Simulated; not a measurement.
The reference is Mg2Ge in the anti-fluorite structure (space group Fm-3m, No. 225; a = 6.421 Å). Axes: x, y, z lie along the cube axes.

Calculations: plane-wave PAW DFT at the PBE level (unnamed code 420 eV), without spin-orbit coupling.

Now apply this change: every lattice vector is shortened by 3.00 %; the atoms relax in the strained cell.

Problem. Predict the stress tensor and what it implies for the stiffness.

Solution. Stress of the strained cell less that of the base (GPa, compression positive):
```
   5.48    0.00    0.00
   0.00    5.48    0.00
   0.00    0.00    5.48
```

Then B = −ΔP/(ΔV/V₀) with ΔV/V₀ = -0.0873 gives secant stiffness values (nonlinear terms included at this strain): B ≈ 63 GPa.

As a check, the harmonic strain energy −½ V₀ Δσ:ε is 34 meV/atom; the computed energy rise is 30 meV/atom.

Whether these cells are dynamically stable was not tested.
